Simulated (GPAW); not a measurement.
Input and output of a self-consistent single point for K (Pm-3n, 8 atoms in the cell) (GPAW).

Method of the run: LDA (Perdew-Wang 92), GPAW PAW datasets LDA (gpaw-data 1.0.1) (plane waves; GPAW).

```yaml
crystal:
  lattice:
    - [8.36472, 0.00000, 0.00000]
    - [0.00000, 8.36472, 0.00000]
    - [0.00000, 0.00000, 8.36472]
  atoms:
    - { symbol: K, position: [0.00000, 0.00000, 0.00000] }
    - { symbol: K, position: [0.50000, 0.50000, 0.50000] }
    - { symbol: K, position: [0.50000, 0.25000, 0.00000] }
    - { symbol: K, position: [0.50000, 0.75000, 0.00000] }
    - { symbol: K, position: [0.25000, 0.00000, 0.50000] }
    - { symbol: K, position: [0.75000, 0.00000, 0.50000] }
    - { symbol: K, position: [0.00000, 0.50000, 0.25000] }
    - { symbol: K, position: [0.00000, 0.50000, 0.75000] }
```

Reference input (self-consistent single point, DFT LDA (Perdew-Wang 92), plane waves, GPAW PAW datasets LDA (gpaw-data 1.0.1)): mode = pw; ecut = 550 eV; xc = LDA; kpts = 3 3 3; mesh shift (steps) = 0.5 0.5 0.5; occupations.name = marzari-vanderbilt; occupations.width = 0.2 eV; nbands = -14; convergence.forces = 0.001 eV/Å; symmetry.symmorphic = false; symmetry.tolerance = 0.0005; maxiter = 150. This run's input differs from it in these lines:

```diff
@@ -19,3 +19,3 @@
 
-calc = GPAW(mode=PW(550),
+calc = GPAW(mode=PW(715),
             xc='LDA',
```

Output (repeated stretches shortened):

```
     iter     time        total  log10-change:
                         energy   eigst   dens  force
iter:   1 --:--:--   -12.227228
iter:   2 --:--:--   -12.069767   -1.63  -1.37
iter:   3 --:--:--   -10.748588   -1.29  -1.40
iter:   4 --:--:--   -10.691577   -1.98  -1.68
iter:   5 --:--:--   -10.928379   -2.07  -1.76
iter:   6 --:--:--   -10.698870   -2.15  -1.81
iter:   7 --:--:--   -10.700793   -4.41  -2.97
iter:   8 --:--:--   -10.702029c  -5.13  -2.72
iter:   9 --:--:--   -10.699177c  -4.06  -2.65
iter:  10 --:--:--   -10.699188c  -5.34  -3.77
iter:  11 --:--:--   -10.699189c  -6.64  -4.08c
iter:  12 --:--:--   -10.699189c  -7.42c -4.05c
iter:  13 --:--:--   -10.699186c  -7.69c -4.08c -18.93c
Converged after 13 iterations.

Dipole moment: (0.000007, 0.000007, 0.000007) |e|*Ang

Energy contributions relative to reference atoms: (reference = -130725.359883)

Kinetic:        -31.581187
Potential:      +35.414263
External:        +0.000000
XC:              -9.074032
Entropy (-ST):   -0.097302
Local:           -5.360928
SIC:             +0.000000
--------------------------
Free energy:    -10.699186
Extrapolated:   -10.699186

Showing only first 2 kpts
 Kpt  Band  Eigenvalues  Occupancy
  0    34      0.38805    2.03744
  0    35      0.38982    2.03841
  0    36      1.64446    0.00000
  0    37      1.64446    0.00000

  1    34      0.83985    0.87584
  1    35      0.83985    0.87584
  1    36      0.85986    0.73865
  1    37      0.85986    0.73865

Fermi level: 0.85055

No gap
   [... lines left out ...]
  2 K     0.00000    0.00000    0.00000
  3 K     0.00000    0.00000    0.00000
  4 K     0.00000    0.00000    0.00000
  5 K     0.00000    0.00000    0.00000
  6 K     0.00000    0.00000    0.00000
  7 K     0.00000    0.00000    0.00000

Stress tensor:
     0.002550     0.000000     0.000000
     0.000000     0.002550     0.000000
     0.000000     0.000000     0.002550
Stress (GPa, Voigt): [0.4085 0.4085 0.4085 0.     0.     0.    ]
```

The run converged in 13 iterations. GPAW prints stress with tension positive. Against the reference run the free energy goes down by 1.5 meV/atom and the pressure hardly changes (-0.43 to -0.41 GPa).

The starting cell comes from a database of computed structures (which also holds hypothetical and non-ambient phases and stackings), without a prior relaxation at this level. Its lattice was rescaled by a random factor within 2.5 % of one.

Cost on one core of a shared machine: roughly 3 min.
